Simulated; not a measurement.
Starting structure for Sn on the 1x1 (110) surface of bcc Ta, one in a 2x2 cell, started at the site 'bridge Ta-Ta (span 3.3 Å)'.

```xyz
17
Lattice="5.7487 0.0000 0.0000 -1.9162 5.4200 0.0000 0.0000 0.0000 26.5000" Properties=species:S:1:pos:R:3 pbc="T T T"
Ta     0.9581     1.3550     9.8356
Ta     0.0000     4.0650     9.8356
Ta     3.8325     1.3550     9.8356
Ta     2.8744     4.0650     9.8356
Ta     0.0000     0.0000    12.0695
Ta    -0.9581     2.7100    12.0695
Ta     2.8744     0.0000    12.0695
Ta     1.9162     2.7100    12.0695
Ta     0.9581     1.3550    14.4305
Ta     0.0000     4.0650    14.4305
Ta     3.8325     1.3550    14.4305
Ta     2.8744     4.0650    14.4305
Ta     0.0000     0.0000    16.6644
Ta    -0.9581     2.7100    16.6644
Ta     2.8744     0.0000    16.6644
Ta     1.9162     2.7100    16.6644
Sn     0.9581     1.3550    19.3644
```

Computed with PBE (plane waves to 420 eV, PAW).

Slab: 17 atoms, 6.8 Å thick at the start under the adsorbate (thin: gaps and levels are the slab's own); k 5x5x1, smearing 0.1 eV, dipole-corrected; 8 atoms held, the rest relaxed; held to the start's symmetry, so lower structures may exist; no spin, no spin-orbit, no U, no dispersion correction. Held atoms (counted from 1): 1, 2, 3, 4, 5, 6, 7, 8.

Question: Which atoms move most when this structure relaxes, how far, and what energy is gained?

Answer: the energy falls by 0.39 eV. At the end it is bonded to 4 Ta. In PBE it is, or lies within 0.03 eV of, the lowest of the starts that converged. Moves over a fifth of the largest (Å, atoms counted from 1):

| atom | Δx | Δy | Δz |
|---|---|---|---|
| Sn17 | 0.00 | 0.00 | -0.39 |
| Ta14 | 0.08 | -0.06 | 0.07 |
| Ta15 | -0.08 | 0.06 | 0.07 |
| Ta13 | -0.05 | -0.07 | 0.02 |
| Ta16 | 0.05 | 0.07 | 0.02 |

Path of the relaxation:

| step | E − E_final (eV) | largest force component (eV/Å) |
|---|---|---|
| 1 | 0.395 | 1.459 |
| 2 | 0.086 | 0.717 |
| 3 | 0.005 | 0.145 |
| 4 | 0.002 | 0.116 |
| 5 | 0.000 | 0.009 |
